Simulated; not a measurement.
Consider InP in the zinc blende structure (space group F-43m, No. 216; a = 5.960 Å). Axes: x, y, z lie along the cube axes.

All numbers come from Kohn–Sham DFT with the PBE functional, run with PAW and 420 eV plane waves, without spin-orbit coupling.

Strains are applied to the cell and any free atomic positions relax.

One change was made to it. Results:

| quantity | base | after |
|---|---|---|
| energy relative to the base (free energy F) | 0 meV/atom | +0.2 meV/atom |
| pressure (mean of the normal stresses, compression positive) | 0.00 GPa | 0.30 GPa |
| band gap | 0.44 eV | 0.45 eV |

**Question.** Name the change that was made.
A. uniaxial strain ε_zz = +1.50 %
B. uniaxial strain ε_zz = −2.50 %
C. uniaxial strain ε_zz = −1.50 %
D. uniaxial strain ε_zz = −0.50 %
E. uniaxial strain ε_zz = +2.50 %

**Answer.** D, uniaxial strain ε_zz = −0.50 %. For comparison, the energy relative to the base in the other runs: uniaxial strain ε_zz = +2.50 % gives +4.4 meV/atom; uniaxial strain ε_zz = −1.50 % gives +1.6 meV/atom; uniaxial strain ε_zz = −2.50 % gives +4.6 meV/atom; uniaxial strain ε_zz = +1.50 % gives +1.6 meV/atom.

Stability against distortions was not tested.
